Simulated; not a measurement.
Start of a relaxation of Ga(As,Sb) alloy cell Ga8As5Sb3 (zinc blende start), prepared with a machine-learned potential:

```xyz
16
Lattice="0.0000 5.9260 5.9260 5.9258 0.0000 5.9260 5.9258 5.9260 0.0000" Properties=species:S:1:pos:R:3 pbc="T T T"
Ga     0.0436    -0.0559     0.0559
Ga     2.9194     3.0189     0.0559
Ga     2.8483     0.0059     2.9689
Ga     5.9694     3.0189     2.9071
Ga     0.1146     2.9571     2.9689
Ga     2.9194     5.8701     2.9071
Ga     2.8483     2.9571     5.9201
Ga     6.0405     5.9320     5.9201
As     1.4815     1.4815     1.4576
As     4.4444     4.4445     1.4815
Sb     4.4665     1.4815     4.4445
As     7.4073     4.4206     4.4445
As     1.4815     4.4685     4.4445
Sb     4.4222     7.4075     4.4445
Sb     4.4444     4.4445     7.4075
As     7.4073     7.4075     7.4315
```

These are PBE (plane waves to 420 eV, PAW) values and carry that method's errors. Spin–orbit coupling is left out. Its k-point mesh 4×4×4, Fermi–Dirac width 0.01 eV.

Held fixed: nothing of the cell; free forces relaxed under 0.03 eV/Å.

Q: What does it relax into, and how much energy is released?

A: The energy falls by 0.021 eV, and the end has space group I-4m2, which the start had and the run cannot lower.

```xyz
16
Lattice="0.0000 5.9249 5.9249 5.9326 0.0000 5.9249 5.9326 5.9249 0.0000" Properties=species:S:1:pos:R:3 pbc="T T T"
Ga     0.0410    -0.0492     0.0492
Ga     2.9253     3.0117     0.0492
Ga     2.8577     0.0015     2.9639
Ga     5.9736     3.0117     2.9132
Ga     0.1086     2.9610     2.9639
Ga     2.9253     5.8757     2.9132
Ga     2.8577     2.9610     5.9234
Ga     6.0412     5.9264     5.9234
As     1.4832     1.4812     1.4784
As     4.4495     4.4437     1.4812
Sb     4.4422     1.4812     4.4437
As     7.4158     4.4408     4.4437
As     1.4832     4.4465     4.4437
Sb     4.4567     7.4061     4.4437
Sb     4.4495     4.4437     7.4061
As     7.4158     7.4061     7.4090
```
